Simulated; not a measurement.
Consider this model of liquid or glassy (it is in mid-quench) Al32O24N16. The frame is taken from the quench, at a set temperature of 1440 K (mean kinetic temperature of the ramp that ends there 1955 K), run with the CHGNet potential and a short-range wall. O and N atoms were pushed apart under 1.9 Å during the dynamics, to hinder bonds among them. The volume is set by the preparation, not predicted. It is a model cell: composition and starting density were chosen by hand, and all elements were melted together. The stretch lasted under a few ps.

```xyz
72
Lattice="9.5301 0.0000 0.0000 0.0000 9.5301 0.0000 0.0000 0.0000 9.5301" Properties=species:S:1:pos:R:3 pbc="T T T"
Al     0.2124     2.4411     0.8841
Al     9.1045     8.9255     0.1976
Al     5.6663     0.1129     1.5747
Al     1.9462     6.0905     5.1381
Al     6.4981     7.6456     9.4582
Al     1.1982     8.6500     7.3037
Al     2.2884     4.7583     2.0196
Al     6.3897     2.0129     9.3198
Al     8.6403     4.8856     2.9982
Al     7.7210     7.7886     2.6688
Al     5.3896     7.3308     6.2660
Al     9.3355     4.4502     6.8216
Al     8.8425     5.8919     9.3861
Al     2.0950     4.6770     8.8571
Al     7.5326     1.6926     3.0228
Al     6.6535     2.6938     6.2432
Al     8.6612     9.0186     5.3383
Al     2.3293     0.4672     0.6611
Al     4.5788     0.0306     7.8996
Al     6.2217     3.6872     1.7690
Al     2.9731     8.9564     3.3262
Al     0.7011     7.7675     2.7859
Al     4.1593     1.3080     4.7883
Al     6.2511     4.8318     8.0225
Al     1.4820     1.8456     5.3683
Al     6.1216     9.3430     4.8109
Al     8.9372     1.1785     7.4345
Al     3.7842     6.5139     8.2269
Al     7.5576     6.2186     5.3876
Al     3.7937     3.7830     6.3071
Al     4.5777     6.3509     1.7686
Al     4.7458     4.6926     4.3907
O      6.0251     7.2471     1.7044
O      2.3007     7.4471     3.8684
O      2.9615     9.2924     8.5391
O      9.1628     1.9389     2.4602
O      0.9541     5.5092     3.1313
O      5.5314     5.8588     5.3399
O      5.5872     0.4732     9.1825
O      8.9550     8.7404     3.6458
O      7.4703     1.0479     4.9705
O      7.6067     9.0953     0.9567
O      2.9126     2.1806     6.6674
O      0.3082     5.2405     8.3043
O      7.7095     6.1306     3.5961
O      2.5926     6.9658     6.8786
O      0.2079     5.9102     5.8088
O      0.5413     2.8833     6.8935
O      7.1584     6.2466     8.7918
O      9.1588     8.3884     8.1584
O      1.5700     8.9093     1.9352
O      8.4157     4.3613     1.1183
O      3.1575     4.9658     5.1083
O      6.3623     9.1964     3.0922
O      6.1774     3.8460     9.4395
O      7.4977     3.6104     3.2400
N      9.0499     7.1386     1.4930
N      5.1237     2.9338     5.1965
N      3.1937     5.8575     0.7444
N      4.9064     4.8424     2.5978
N      1.5591     3.5401     0.8713
N      7.1873     7.9770     5.5306
N      0.4781     1.1321     9.2779
N      4.6574     0.0566     6.1066
N      4.5256     5.0039     7.6150
N      0.5845     0.3535     6.1341
N      7.2188     1.6559     7.7800
N      7.5602     4.2851     6.4781
N      2.5837     1.0895     4.0431
N      6.0601     1.8987     1.7997
N      5.1736     7.5654     8.0773
N      3.9306     9.3390     1.6034
```

The numbers are results of PBE, scalar-relativistic without spin-orbit coupling (plane waves to 420 eV, PAW), not measurements. Sampling: the zone centre alone; Fermi-Dirac width 0.1 eV; no spin polarisation.

**Question.** What static pressure (without the ions' kinetic part) does the frame have on this sampling and cutoff?

**Answer.** 1.11 GPa

**Question.** Give the DFT forces beside those of the CHGNet potential, and the mean absolute difference of the components.

**Answer.** 
```
atom     Fx     Fy     Fz  Fx CHGNet  Fy CHGNet  Fz CHGNet
----  -----  -----  -----  ---------  ---------  ---------
Al1   -2.01   1.36   2.28      -1.76       1.78       2.05
Al2    2.14   1.20   3.50       1.90       1.08       2.65
Al3   -0.27   1.49  -1.55      -0.30       0.84      -1.14
Al4   -2.87   3.27   0.01      -2.46       2.86       0.27
Al5   -1.03   1.75   0.45      -0.98       1.55       0.58
Al6    3.32  -0.72   1.63       2.88      -0.84       1.04
Al7   -0.49   0.32  -0.63      -0.44       0.03      -0.62
Al8    0.42   0.62   1.25       0.24       0.64       0.86
Al9    2.29  -1.64  -4.15       2.19      -1.72      -3.42
Al10  -1.73  -0.46  -1.32      -1.90      -0.04      -0.81
Al11   0.24   1.84   0.85      -0.07       1.33       0.69
Al12  -0.62  -0.03  -0.77       0.11      -0.33      -0.86
Al13  -3.35   0.71   7.23      -3.04       0.89       6.26
Al14  -0.63  -1.42   3.22      -0.66      -0.98       2.27
Al15   0.65   1.76   0.41       0.47       1.17       0.33
Al16   1.49  -1.39  -0.78       0.95      -1.22      -0.37
Al17  -0.12   1.54  -1.05       0.27       1.29      -0.68
Al18   0.43  -1.85  -0.50       0.46      -1.38      -0.59
Al19  -1.08  -2.31  -0.05      -0.85      -1.51      -0.42
Al20   0.78   1.78   1.09       0.61       1.74       1.06
Al21  -0.86   2.41  -3.40      -0.09       1.91      -2.60
Al22   0.17  -2.25  -0.47       0.20      -2.15       0.49
Al23  -1.46   3.14   3.07      -0.74       1.88       2.46
Al24   1.79   0.29   0.03       1.07       0.38      -0.45
Al25   1.71  -1.10   2.81       1.27      -0.35       2.18
Al26   1.60  -0.36   2.02       0.39      -0.02       1.36
Al27   2.10   2.40   2.38       1.64       2.08       1.67
Al28  -1.73   0.31   1.13      -1.93      -0.25       0.58
Al29   0.30  -3.00  -0.93       0.45      -2.47      -0.54
Al30  -0.62  -2.58   3.55      -0.65      -2.11       3.02
Al31  -0.70   0.23  -0.45      -0.51       0.09       0.08
Al32   2.32  -1.28  -3.36       1.67      -0.88      -2.60
O33    0.69   0.71  -2.17       0.95       0.82      -1.95
O34   -0.63  -0.79   1.63      -0.87      -0.48       1.09
O35   -2.93   0.03  -0.14      -2.87       0.10      -0.10
O36    0.37  -1.04  -0.07       0.08      -0.97      -0.40
O37    0.49  -1.51   0.57       0.36      -0.98       0.23
O38    1.77   2.46   0.43       1.80       1.85       0.11
O39   -0.57  -0.32   1.18      -0.36      -0.56       1.06
O40    0.88  -1.46  -0.15       0.86      -1.20      -0.50
O41   -0.14   1.31  -0.59      -0.15       1.05      -0.45
O42   -3.65  -0.36  -0.64      -2.97      -0.13      -0.37
O43    0.50   1.99  -1.83       0.57       1.69      -1.82
O44    4.30  -1.31  -1.36       3.72      -1.17      -1.28
O45   -0.71   2.60   1.58      -0.67       2.46       1.54
O46   -1.79   0.82  -0.25      -1.42       0.81      -0.16
O47    0.13  -0.15  -1.09      -0.10      -0.12      -1.00
O48   -0.70  -0.68  -2.07      -0.77      -0.81      -1.40
O49    2.44  -1.88  -0.76       2.29      -1.83      -0.57
O50    0.95  -1.80  -2.74       0.65      -1.40      -2.28
O51    0.28   1.80  -1.41       0.39       1.54      -1.41
O52    0.74   1.15  -0.52       0.58       1.26      -0.48
O53    0.26  -2.57  -0.31       0.44      -2.19      -0.35
O54    0.89  -0.62   2.32       1.08      -0.47       1.79
O55   -0.55  -2.04   0.76      -0.39      -1.64       0.80
O56   -1.76  -1.46   1.46      -1.60      -1.25       1.18
N57    0.51  -0.10  -3.02       0.45      -0.07      -2.83
N58   -0.60   0.91  -0.06      -0.33       0.95      -0.09
N59   -1.41   0.38  -3.09      -1.65       0.44      -2.33
N60   -0.89  -1.51   0.98      -0.56      -1.79       0.64
N61    3.06   2.05  -1.33       2.83       2.12      -0.86
N62   -1.51  -0.66   1.83      -1.57      -0.66       1.77
N63   -0.30  -3.13  -0.86       0.12      -3.48      -0.64
N64    2.33  -1.75  -4.08       2.15      -1.41      -2.82
N65   -2.85  -2.37  -1.28      -1.76      -2.37      -0.69
N66   -1.76  -1.01  -0.14      -1.71      -0.95       0.32
N67    0.92   1.07  -2.47       0.99       0.79      -2.03
N68   -1.56   2.69   0.88      -1.60       2.26       0.57
N69   -0.71   0.27  -0.08      -0.40      -0.03       0.26
N70    1.47   0.06  -0.81       1.56       0.21      -0.92
N71    1.01   2.67   0.24       1.14       2.73       0.18
N72   -1.17  -0.49   1.93      -1.66      -0.43       1.37
```
(forces in eV/Å)
Mean absolute difference 0.304 eV/Å against an r.m.s. DFT component of 1.73 eV/Å.
